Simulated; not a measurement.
Step 1 of the relaxation of Bi on the Se site in monolayer 1H WSe2, charge 0: positions (Å) and forces (eV/Å). Calculation: PBE, PAW (plane waves to 420 eV). 3×3×1 Γ-centred k-points, spin-polarised from a moment of 1 μB. The relaxation began from host sites, with small random moves.

```
48
Lattice="13.2809 0.0000 0.0000 -6.6404 11.5016 0.0000 0.0000 0.0000 20.0000" Properties=species:S:1:pos:R:3:forces:R:3 pbc="T T T"
W      0.0579     1.9018    10.0038   -3.6354    1.2630   -3.3569
Bi     1.6194     0.9154    11.6688    0.7525   -0.0451    8.6786
Se     1.6519     0.9841     8.2681    0.3518   -0.2642    0.1729
W     -1.6565     4.8002    10.0025   -0.2406   -0.2279   -0.2047
Se    -0.0142     3.7851    11.6462    0.1918    0.5456    0.4965
Se     0.0042     3.8418     8.3216    0.0486    0.0280    0.0126
W     -3.3120     7.6710     9.9983   -0.0798    0.0315    0.2423
Se    -1.6533     6.7033    11.6780   -0.0250    0.0663    0.1177
Se    -1.6599     6.7144     8.3291    0.0934    0.0064   -0.0927
W     -4.9329    10.5538     9.9648   -0.1619   -2.3183   -2.4899
Se    -3.2685     9.6141    11.6860   -0.4322   -0.3793    0.0319
Se    -3.3152     9.5849     8.3292    0.2790   -0.1999   -0.4802
W      3.3203     1.8632    10.0267    1.8952    1.4759   -3.5618
Se     5.0174     0.9704    11.6326   -0.1262   -0.2713    0.8717
Se     4.9891     0.9587     8.3198   -0.0288   -0.0345   -0.0924
W      1.6670     4.7871     9.9976   -0.3304    0.0944   -0.1143
Se     3.3277     3.8002    11.6292   -0.0538    0.1935    0.7355
Se     3.3127     3.8322     8.3172    0.1244   -0.1967    0.1841
W      0.0024     7.6696    10.0085    0.0824   -0.1043   -0.2336
Se     1.6599     6.7005    11.6803    0.0149   -0.0246    0.0829
Se     1.6633     6.7061     8.3296   -0.0397    0.0314   -0.0419
W     -1.6664    10.5403     9.9942    0.4241    0.0772   -0.2467
Se    -0.0020     9.5763    11.6757    0.0743    0.1721    0.0137
Se     0.0036     9.5897     8.3152    0.0138   -0.0693    0.1108
W      6.6444     1.9215     9.9934    0.3326    0.0545   -0.2230
Se     8.3094     0.9590    11.6798   -0.0743    0.0195   -0.0125
Se     8.2936     0.9641     8.3225    0.1663   -0.0568   -0.0566
W      4.9725     4.7960    10.0024    0.3201    0.1171   -0.4550
Se     6.6366     3.8373    11.6708    0.0301    0.0142    0.0524
Se     6.6454     3.8295     8.3156   -0.1259    0.1419    0.0650
W      3.3133     7.6704    10.0051    0.2037   -0.0522   -0.0431
Se     4.9872     6.7134    11.6823   -0.1280    0.0028    0.0423
Se     4.9765     6.7122     8.3141   -0.0064    0.0347    0.1724
W      1.6674    10.5481     9.9984   -0.0968   -0.0983   -0.0177
Se     3.3136     9.5876    11.6835    0.1150   -0.0285   -0.0423
Se     3.3200     9.5774     8.3165    0.0617    0.0846    0.0996
W      9.9575     1.9254    10.0002    0.1857   -0.1667    0.0803
Se    11.6193     0.9083    11.7111   -0.0122    0.5958   -0.4303
Se    11.6258     0.9519     8.3183    0.0137    0.0832    0.2104
W      8.3063     4.7905     9.9933   -0.1206    0.0781    0.0896
Se     9.9544     3.8398    11.6808    0.1112   -0.0500   -0.0111
Se     9.9546     3.8404     8.3228    0.1708   -0.0532   -0.0417
W      6.6428     7.6624    10.0068   -0.0199    0.0939   -0.2712
Se     8.2947     6.7041    11.6827    0.1303    0.0910   -0.0684
Se     8.3077     6.7076     8.3165   -0.0619    0.0552    0.1103
W      4.9884    10.5468    10.0017   -0.4560   -0.1403   -0.2627
Se     6.6651     9.6296    11.6471    0.0449   -0.5336    0.2118
Se     6.6416     9.5935     8.3227    0.0236   -0.1370   -0.0348
```

The cell's energy here lies 2.25 eV above the relaxed end, reached after 6 steps.
